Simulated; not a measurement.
Starting geometry of a relaxation of a model of amorphous Ga₂₄O₃₉W, as a machine-learned potential (CHGNet) left it. It is a model cell: composition and starting density were chosen by hand, and all elements were melted together.

```
Ga24WO39
1.0
    9.29345     0.00000     0.00000
    0.00000     9.29345     0.00000
    0.00000     0.00000     9.29345
Ga O W
24 39 1
Direct
  0.48940   0.25145   0.60645
  0.95089   0.70837   0.78274
  0.68905   0.63459   0.49044
  0.83709   0.28005   0.45717
  0.45601   0.38229   0.94339
  0.94159   0.09383   0.16023
  0.67343   0.95668   0.04553
  0.36466   0.96436   0.92411
  0.43784   0.46014   0.37696
  0.31103   0.67350   0.61330
  0.45573   0.18651   0.17656
  0.07135   0.57326   0.44336
  0.94621   0.71760   0.17491
  0.64223   0.63193   0.14470
  0.56107   0.69322   0.81597
  0.17222   0.25931   0.31698
  0.22909   0.65839   0.96994
  0.10025   0.31001   0.94711
  0.62661   0.99990   0.41312
  0.21223   0.86305   0.25949
  0.78928   0.36287   0.09569
  0.91339   0.08957   0.79264
  0.77227   0.41143   0.74787
  0.89611   0.89315   0.51481
  0.03184   0.69416   0.96812
  0.52844   0.58373   0.98750
  0.08842   0.22893   0.13294
  0.89711   0.89641   0.72429
  0.34012   0.70524   0.81101
  0.82823   0.07013   0.98781
  0.89591   0.37458   0.92441
  0.07610   0.00160   0.52578
  0.52485   0.63794   0.62456
  0.56113   0.60920   0.32564
  0.28620   0.22764   0.56660
  0.55751   0.89131   0.89611
  0.38543   0.15300   0.98905
  0.03571   0.36419   0.42073
  0.55805   0.34833   0.76914
  0.82473   0.23944   0.24525
  0.57309   0.02793   0.21726
  0.25552   0.44655   0.95250
  0.79272   0.46689   0.54589
  0.01758   0.91908   0.21176
  0.29625   0.83557   0.06989
  0.49423   0.05323   0.55340
  0.28056   0.52780   0.47978
  0.34163   0.34109   0.24726
  0.56744   0.31738   0.43834
  0.91126   0.70658   0.41367
  0.58843   0.32309   0.08546
  0.27317   0.06640   0.32123
  0.82283   0.22663   0.67320
  0.09241   0.15533   0.83120
  0.30577   0.83110   0.46276
  0.76686   0.61868   0.79502
  0.82145   0.54373   0.17032
  0.13450   0.66408   0.25202
  0.09074   0.64603   0.64383
  0.69344   0.83458   0.49669
  0.75334   0.79947   0.13091
  0.81327   0.07022   0.43938
  0.28817   0.96907   0.73811
  0.26994   0.02369   0.55010
```

Method: PBE, scalar-relativistic without spin-orbit coupling (plane waves to 420 eV, PAW). Sampling: the zone centre alone; Fermi-Dirac width 0.02 eV; no spin polarisation. The cell may change its volume and shape.

Cut-offs for bonds: Ga-Ga 2.68 Å, Ga-O 2.34 Å, Ga-W 2.86 Å, O-O 1.58 Å, O-W 2.51 Å, W-W 3.04 Å. Two cations that share two anions don't count as bonded, nor two that share one unless they lie closer than Ga-Ga 2.61 Å, Ga-W 2.78 Å, W-W 2.95 Å.

Question: What does the relaxation do?

Answer: The energy falls by 21 meV/atom in 18 steps, and the largest force component goes from 1.06 to 0.010 eV/Å. Self-consistency was reached. The volume changes by -2.0 %, to 786.4 Å³ (the energy change holds a step of up to some meV/atom where a fresh plane-wave basis is taken at the new cell). Stress components of up to 0.0 GPa stay. Mean coordination at one set of cut-offs (metal atoms count anions alone where O, N, F or Cl are present): Ga 4.46 to 4.46, O 2.90 to 2.90, W 6.00 to 6.00.

Question: Which 12 atoms move most, and how (Å, apart from the cell's own change and a common shift)?

Answer: 
```tsv
atom	dx	dy	dz
O58	0.40	0.05	-0.51
O50	0.61	0.04	-0.13
Ga12	-0.30	-0.32	0.41
Ga11	0.41	0.28	0.19
O60	0.19	-0.25	-0.25
O37	0.31	0.20	0.07
O59	-0.20	-0.16	0.25
O51	0.16	0.29	0.08
O45	0.01	0.33	-0.05
Ga9	-0.26	0.15	-0.08
Ga3	-0.25	-0.15	0.01
O49	-0.20	0.07	-0.19
```
